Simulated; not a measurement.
The reference is CaSe in the rock salt structure (space group Fm-3m, No. 225; a = 5.958 Å). Axes: x, y, z lie along the cube axes.

Method: DFT with PBE, PAW potentials and a 420 eV plane-wave cutoff, without spin-orbit coupling.

Base values:

```
Item                                Result
---------------------  -------------------
Valence-band top at Γ  0.00, 0.00, 0.00 eV
Band gap                           2.08 eV
Smallest direct gap                3.00 eV
```

Modification: a pure shear with ε_xy = ε_yx = 0.0143, atoms relaxed at fixed cell.

What happens to the valence-band top at Γ?

The valence-band top at Γ (three highest levels, from the VBM) goes from 0.00, 0.00, 0.00 eV to 0.00, -0.08, -0.16 eV.

What happens to the stress?

The stress (xx, yy, zz, yz, xz, xy; compression positive) is (0.02, 0.02, -0.01, 0.00, 0.00, -0.77) GPa.

Estimate the effect on the band gap.

The band gap falls by 0.087 eV, from 2.08 eV to 2.00 eV.

Predict the new smallest direct gap.

The smallest direct gap shrinks by 0.12 eV (3.00 eV → 2.88 eV).

What does the calculation give for the energy relative to the base after the change?

The energy grows by 1.8 meV/atom.

The cells carry an imposed strain or load. Whether these cells are dynamically stable was not tested.
